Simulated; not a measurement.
Start from SrTiO3 in the cubic perovskite structure (space group Pm-3m, No. 221).

```xyz
5
Lattice="3.9070 0.0000 0.0000 0.0000 3.9070 0.0000 0.0000 0.0000 3.9070" Properties=species:S:1:pos:R:3 pbc="T T T"
Sr     0.0000     0.0000     0.0000
Ti     1.9535     1.9535     1.9535
O      0.0000     1.9535     1.9535
O      1.9535     1.9535     0.0000
O      1.9535     0.0000     1.9535
```

The other end (x = 1) is BaTiO3 in the cubic perovskite structure (space group Pm-3m, No. 221): 12.74 Å³/atom, gap 2.17 eV; this end may not be an ambient phase.

Level of theory: r2SCAN (plane waves to 500 eV, PAW, without spin-orbit coupling).

It is then changed as follows: Ba replaces 50.0 % of the Sr, ordered in a cell of 10 atoms (starting symmetry Fm-3m) and fully relaxed.

Tabulated Pauling electronegativity and covalent radius: Sr 0.95, 1.95 Å; Ba 0.89, 2.15 Å.

Starting cell:

```
BaSrTi2O6
1.0
   -3.95098    -3.95098     0.00000
   -3.95098     0.00000    -3.95098
    0.00000    -3.95098    -3.95098
Sr Ba Ti O
1 1 2 6
Direct
  0.00000   0.00000   0.00000
  0.50000   0.50000   0.50000
  0.75000   0.75000   0.75000
  0.25000   0.25000   0.25000
  0.00000   0.00000   0.50000
  0.50000   0.50000   0.00000
  0.50000   0.00000   0.00000
  0.00000   0.50000   0.50000
  0.00000   0.50000   0.00000
  0.50000   0.00000   0.50000
```

Predict the new deviation of the volume from the linear.

The deviation of the volume from the linear (Vegard-type) interpolation comes out as +0.1 %.

What happens to the gap character?

The gap goes from indirect (R to Γ) in SrTiO3 to direct at Γ in the ordered cell's own zone. This is zone folding: the doubled cell maps R of the simple cubic zone onto Γ, so it doesn't show that Ba makes the gap truly direct.

Each cell is one ordered arrangement of few atoms, which overstates ordering effects compared with a random alloy. Whether these cells are dynamically stable was not tested. The final runs are not spin-polarised. Many cubic perovskites are stable only at high temperature; tilts and polar distortions were not tested. This is not the structure that BaTiO3 has at room temperature and ambient pressure. Labels are those of the standard path for the cell's own space group.

The program is a first-principles code.
